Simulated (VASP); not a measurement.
**CsCl: band gap against strain**

CsCl (CsCl type, Pm-3m, 33.785 Å³/atom and stress up to 0.02 GPa in the relaxed cell, cube axes along x, y and z) under a strain ε along a cube axis (axis z), the other axes held. PBEsol in VASP (plane waves, PAW), 480 eV, 8×8×8 Γ-centred mesh, Gaussian smearing 0.05 eV; ions are relaxed, or left where forces stay under 0.02 eV/Å, within the symmetry of each cell. Gaps are the smallest on the run's k-mesh, which can miss an edge that lies off it, without spin-orbit coupling; in all rows the valence edge lies at Γ and the conduction edge at Γ.

Here s stands for strain and Eg for gap.

```csv
strain (%),gap (eV)
-3.00,?
-1.50,5.147
-1.00,5.172
-0.50,5.196
0.00,5.212
```

Problem. Fit Eg against s with a straight line, and predict the withheld value at s = -3.00.

Solution. Means: s -0.75000, Eg 5.1817. About the means, the sum of products is 0.054750 and the sum of squares of s is 1.2500; the slope is their ratio. Least squares gives Eg = 5.2146 + 0.04380·s. Residuals (row less fit): -0.0019, 0.0012, 0.0033, -0.0026; standard error 0.0034 (degrees of freedom: 2). Over these rows the gap moves by 4.4 ± 0.3 eV per unit strain. At the withheld row, Eg = 5.2146 + 0.04380 × (-3.0) = 5.0832 eV. The calculation gives 5.066 eV, 0.0172 eV below the prediction (11.8 % of the range of Eg in the table). The row lies outside the fitted rows, so this is an extrapolation. From the scatter of the fitted rows alone, a prediction at this place has a standard error of 0.0078 eV, so the miss is 2.2 times that.

A polynomial of degree 2 through the 6 other runs of the series gives 5.062 there, so most of the miss is curvature that the fit leaves out. Rows are the converged runs of the series near zero and its far end, less any whose ions stayed unrelaxed beside relaxed ones; series whose fitted rows scatter by over a few per cent of the range, as at a crossing or softening among them, aren't shown in this form. Most that stay on the fit to the last digits aren't either.
